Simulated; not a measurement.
Base system: NaI in the rock salt structure (space group Fm-3m, No. 225; a = 6.528 Å). Axes: x, y, z lie along the cube axes.

All numbers come from Kohn–Sham DFT with the PBE functional, run with PAW and 420 eV plane waves, no spin-orbit coupling.

Base values:

The band gap is 3.58 eV and the pressure is 0.01 GPa.

One thing is altered: uniaxial strain ε_zz = −3.00 %, all other strain components held at zero; the atoms relax in the strained cell.

**Question.** What does the calculation give for the band gap and pressure after the change?

**Answer.** The band gap goes up by 0.07 eV (3.58 eV → 3.65 eV); the pressure (mean of the normal stresses, compression positive) increases by 0.536 GPa to 0.54 GPa.

Spin-orbit coupling, missing from the scalar runs, can matter with I. Stability against distortions was not tested.
